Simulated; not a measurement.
# Worked sum: surface energy of the YBrO(001) slab, the mean of its two faces

Consider the surface energy of the YBrO(001) slab, the mean of its two faces. Reaction: 2 YBrO (P4/nmm) → cell A.

A: a slab of YBrO (P4/nmm) cut along (001), 6 atoms, square cell of 3.83 Å (14.7 Å²), symmetry P4/nmm, 5.6 Å thick under 15 Å of vacuum, in-plane vectors held at the crystal's; planes from bottom to top: Br | Y | O2 | Y | Br; all atoms within 0.5 Å of the crystal's sites, so no reconstruction; the host is a cell from a database of computed structures that this text hasn't matched to a measured one; spin state with PBE: run without spin.

Setting: static, neutral cells (PAW) whose structures rest at the PBE+D3(BJ) level. The program runs with its default PAW set. Other levels take these structures. The lattices are those relaxed with PBE+D3(BJ), so at other levels the solids can be strained. A dispersion term (D3(BJ), or D4 for r2SCAN) was computed beside these levels and is taken off wherever the name lacks it.

Total energies of the cells in eV, at zero smearing width. They compare only within one column; the weights balance every element.

```
cell               atoms  weight        r2SCAN
-----------------  -----  ------  ------------
A: YBrO(001) slab      6      +1  -14456.49418
YBrO (P4/nmm)          6      −1  -14456.54313
```

r2SCAN: (-14456.49418) − (-14456.54313) = 0.0489 eV; dividing by 2 × 14.681 Å² and converting at 16.022 J/m² per eV/Å² gives 0.03 J/m². This cut runs between Br-terminated layers that dispersion largely holds together, and r2SCAN without D4 leaves most of that out, so the figure is too low as a surface energy: the D4 term taken off is −0.400 eV in the slab and −0.538 eV in the crystal, a larger difference than the 0.0489 eV above.
